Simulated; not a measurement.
Take MgSe in the rock salt structure (space group Fm-3m, No. 225; a = 5.5080 Å) as the base. Axes: x, y, z lie along the cube axes.

Now apply this change: biaxial strain −2.50 %, plane normal [001], relaxed out of plane (Cartesian); in-plane vectors clamped, the third vector and the atoms free.

All numbers come from PBE (PAW; 420 eV plane waves; no SOC).

Question: Give the band edges at the high-symmetry points of the new zone, measured from its valence-band maximum.

Answer: 
```json
[
 {"point": "Γ", "valence edge (eV)": "0.00", "conduction edge (eV)": "2.51"},
 {"point": "X", "valence edge (eV)": "-1.79", "conduction edge (eV)": "1.66"},
 {"point": "P", "valence edge (eV)": "-2.48", "conduction edge (eV)": "4.19"},
 {"point": "N", "valence edge (eV)": "-0.65", "conduction edge (eV)": "3.70"},
 {"point": "M", "valence edge (eV)": "-1.79", "conduction edge (eV)": "1.86"},
 {"point": "S", "valence edge (eV)": "-1.39", "conduction edge (eV)": "3.24"},
 {"point": "S₀", "valence edge (eV)": "-1.39", "conduction edge (eV)": "3.24"},
 {"point": "R", "valence edge (eV)": "-2.78", "conduction edge (eV)": "4.44"},
 {"point": "G", "valence edge (eV)": "-2.78", "conduction edge (eV)": "4.44"}
]
```

The gap is 1.66 eV, indirect, Γ → X.

No phonon test of stability was made. k-point labels follow each cell's own Brillouin zone.
